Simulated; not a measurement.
YN: energy against strain

YN (rock salt, Fm-3m, 14.667 Å³/atom and stress up to 0.01 GPa in the relaxed cell, cube axes along x, y and z) under a strain ε along a cube axis (axis z), the other axes held. r2SCAN in a plane-wave DFT program (PAW, default set), 500 eV, 12×12×12 Γ-centred mesh, Fermi-Dirac smearing 0.05 eV; ions are relaxed, or left where forces stay under 0.02 eV/Å, within the symmetry of each cell.

Here s stands for strain and y for E less E0.

| strain (%) | E less E0 (meV/atom) |
|---|---|
| -3.00 | ? |
| -1.50 | 3.68 |
| -1.00 | 1.60 |
| -0.50 | 0.39 |
| 0.00 | 0.00 |
| 0.50 | 0.37 |
| 1.00 | 1.47 |
| 1.50 | 3.25 |

The 7 complete rows are fitted with a parabola, y against s. Least squares gives y = -0.004 - 0.1121·s + 1.5414·s². Residuals (row less fit): 0.048, -0.050, -0.047, 0.004, 0.045, 0.045, -0.046; standard error 0.057 (degrees of freedom: 4). Twice the quadratic coefficient over the volume, 2 × 1.5414 meV × 10⁴ × 0.1602 / 14.667 Å³, is the elastic constant C11 = 337 ± 5 GPa (± standard error of the fit, which holds the terms cut off).

### Question
What does the fit predict for y at s = -3.00, and how far is the calculated value from it?

### Answer
y = -0.004 - 0.1121 × (-3.0) + 1.5414 × (-3.0)² = 14.205 meV/atom. The calculation gives 15.67 meV/atom, 1.465 meV/atom above the prediction (9.3 % of the range of y in the table). The row lies outside the fitted rows, so this is an extrapolation. From the scatter of the fitted rows alone, a prediction at this place has a standard error of 0.219 meV/atom, so the miss is 6.7 times that.

A polynomial of degree 3 through the 12 other runs of the series gives 15.60 there, so most of the miss is curvature that the fit leaves out. Rows are the converged runs of the series near zero and its far end; series whose fitted rows scatter by over a few per cent of the range, as at a crossing or softening among them, aren't shown in this form, nor equations of state whose B0' disagrees with the runs' pressures. Most that stay on the fit to the last digits aren't either.
